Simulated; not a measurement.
# Response to strain in CdS

Take CdS in the wurtzite structure (space group P6_3mc, No. 186; a = 4.1244 Å, c = 6.7082 Å) as the base. Axes: x lies along a and z along c of the hexagonal cell.

Strains are applied to the cell and any free atomic positions relax.

Computed with PBEsol, spin-orbit coupling left out.

Candidates:
(a) uniaxial strain ε_zz = −1.20 %
(b) uniaxial strain ε_zz = −0.60 %
(c) uniaxial strain ε_zz = −2.40 %
(d) uniaxial strain ε_zz = −3.00 %
(e) uniaxial strain ε_zz = −1.80 %

Notes on the quantities. energy relative to the base: free energy F.

**Question.** Order them by energy relative to the base, lowest first.

**Answer.** (b) uniaxial strain ε_zz = −0.60 % (+0.3 meV/atom), (a) uniaxial strain ε_zz = −1.20 % (+1.1 meV/atom), (e) uniaxial strain ε_zz = −1.80 % (+2.4 meV/atom), (c) uniaxial strain ε_zz = −2.40 % (+4.3 meV/atom), (d) uniaxial strain ε_zz = −3.00 % (+6.7 meV/atom)

Stability against distortions was not tested.
